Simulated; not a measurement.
A structure of Co-slab on hBN (a run towards one local minimum of the spacing) (facing Co atop N, held by symmetry; layers strained to one cell; started ferromagnetic) off equilibrium:

```xyz
6
Lattice="2.5088 0.0000 0.0000 -1.2544 2.1727 0.0000 0.0000 0.0000 27.0850" Properties=species:S:1:pos:R:3 pbc="T T T"
B      0.0000     1.4485     9.0000
N      1.2544     0.7242     9.0000
Co     1.2544     0.7242    12.1000
Co     0.0000     0.0000    14.0950
Co     1.2544     0.7242    16.0900
Co     0.0000     0.0000    18.0850
```
Starting moments (μB, in the order of the record's atoms B N Co Co Co Co): 0.0 0.0 1.7 1.7 1.7 1.7.

Calculation: PBE+D3(BJ) (plane waves to 420 eV, PAW). No spin–orbit coupling. Its k-point mesh 21×21×1, Fermi–Dirac width 0.05 eV. A dipole correction is on.

What forces act on the atoms (eV/Å, in the order given)?


```json
[
 {"atom": "B1", "Fx": "0.000", "Fy": "0.000", "Fz": "0.235"},
 {"atom": "N2", "Fx": "0.000", "Fy": "0.000", "Fz": "-0.159"},
 {"atom": "Co3", "Fx": "0.000", "Fy": "0.000", "Fz": "0.395"},
 {"atom": "Co4", "Fx": "0.000", "Fy": "0.000", "Fz": "-0.625"},
 {"atom": "Co5", "Fx": "0.000", "Fy": "0.000", "Fz": "0.545"},
 {"atom": "Co6", "Fx": "0.000", "Fy": "0.000", "Fz": "-0.391"}
]
```
